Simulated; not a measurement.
Base system: GaCuSe$_{2}$ in the chalcopyrite structure (space group I-42d, No. 122).

```xyz
8
Lattice="-2.7850 2.7850 5.5374 2.7850 -2.7850 5.5374 2.7850 2.7850 -5.5374" Properties=species:S:1:pos:R:3 pbc="T T T"
Ga     0.0000     0.0000     5.5374
Ga     2.7850     0.0000     2.7687
Cu     0.0000     0.0000     0.0000
Cu     0.0000     2.7850     2.7687
Se     1.4382     1.3925     6.9217
Se     4.1775     1.3468    -1.3843
Se     1.3468     1.3925     1.3843
Se    -1.3925     1.4382     4.1530
```

Cartesian axes are those of the cell as printed.

Method: DFT with PBEsol, PAW potentials and a 420 eV plane-wave cutoff, no spin-orbit coupling.

The change: uniaxial strain ε_xx = −0.75 %, all other strain components held at zero; the atoms relax in the strained cell.

Problem. Predict the stress tensor and what it implies for the stiffness.

Solution. Stress of the strained cell less that of the base (GPa, compression positive):
```
   0.74    0.00    0.00
   0.00    0.45    0.00
   0.00    0.00    0.45
```

Then −Δσ_ii/ε with ε = -0.0075 gives relaxed-ion elastic constants: C11 ≈ 98 GPa, C12 ≈ 60 GPa and C13 ≈ 59 GPa.

Stability against distortions was not tested. The final runs are not spin-polarised.
